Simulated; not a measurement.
Starting structure for NH3 on the 1x1 (111) surface of fcc Ir, one in a 2x2 cell, started at the site 'top Ir'.

```yaml
crystal:
  lattice:
    - [5.47440, 0.00000, 0.00000]
    - [-2.73720, 4.74097, 0.00000]
    - [0.00000, 0.00000, 26.00000]
  atoms:
    - { symbol: Ir, position: [0.16667, 0.33333, 0.37320] }
    - { symbol: Ir, position: [0.16667, 0.83333, 0.37320] }
    - { symbol: Ir, position: [0.66667, 0.33333, 0.37320] }
    - { symbol: Ir, position: [0.66667, 0.83333, 0.37320] }
    - { symbol: Ir, position: [0.33333, 0.16667, 0.45755] }
    - { symbol: Ir, position: [0.33333, 0.66667, 0.45755] }
    - { symbol: Ir, position: [0.83333, 0.16667, 0.45755] }
    - { symbol: Ir, position: [0.83333, 0.66667, 0.45755] }
    - { symbol: Ir, position: [0.00000, 0.00000, 0.54245] }
    - { symbol: Ir, position: [0.00000, 0.50000, 0.54245] }
    - { symbol: Ir, position: [0.50000, 0.00000, 0.54245] }
    - { symbol: Ir, position: [0.50000, 0.50000, 0.54245] }
    - { symbol: Ir, position: [0.16667, 0.33333, 0.62680] }
    - { symbol: Ir, position: [0.16667, 0.83333, 0.62680] }
    - { symbol: Ir, position: [0.66667, 0.33333, 0.62680] }
    - { symbol: Ir, position: [0.66667, 0.83333, 0.62680] }
    - { symbol: N, position: [0.16667, 0.33333, 0.72834] }
    - { symbol: H, position: [0.33837, 0.33333, 0.74296] }
    - { symbol: H, position: [0.16667, 0.50504, 0.74296] }
    - { symbol: H, position: [0.99496, 0.16162, 0.74296] }
```

The numbers are results of PBE (plane waves to 420 eV, PAW), not measurements.

Model: 20-atom slab, 6.6 Å thick at the start under the adsorbate (thin: gaps and levels are the slab's own), 6x6x1 mesh, Fermi-Dirac 0.1 eV, dipole correction, 8 atoms held, the rest relaxed; symmetry of the start imposed; no spin, no spin-orbit, no U, no dispersion correction. Held atoms (counted from 1): 1, 2, 3, 4, 5, 6, 7, 8.

Which atoms move most when this structure relaxes, how far, and what energy is gained?

the energy falls by 0.38 eV. At the end it is bonded to Ir. In PBE it is, or lies within 0.03 eV of, the lowest of the starts that converged. Moves over a fifth of the largest (Å, atoms counted from 1):

```
atom     Δx     Δy     Δz
----  -----  -----  -----
H18    0.03   0.00  -0.47
H19   -0.02   0.03  -0.47
H20   -0.01  -0.03  -0.47
N17    0.00   0.00  -0.41
```

Path of the relaxation:

```tsv
step	E − E_final (eV)	largest force component (eV/Å)
1	0.382	1.015
2	0.129	0.313
3	0.042	0.837
4	0.005	0.234
6	0.000	0.045
7	0.000	0.004
```
